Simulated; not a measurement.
Base system: NbC in the rock salt structure (space group Fm-3m, No. 225; a = 4.482 Å; relaxed with 0.1 eV smearing). Axes: x, y, z lie along the cube axes.

Method: r2SCAN (PAW; 500 eV plane waves; no spin-orbit coupling).

Before the change:

| Quantity | Value |
|---|---|
| Shortest interatomic distance | 2.241 Å |

Now apply this change: uniaxial strain ε_xx = −4.84 %, all other strain components held at zero, atoms relaxed at fixed cell.

Q: What happens to the shortest interatomic distance and stress?

A: The shortest interatomic distance decreases by 0.108 Å (2.241 Å → 2.133 Å); the stress (xx, yy, zz, yz, xz, xy; compression positive) is (42.6, 7.0, 7.0, 0.0, 0.0, 0.0) GPa.

Stability against distortions was not tested. All final runs are without spin polarisation. An odd electron count without spin: NbC.
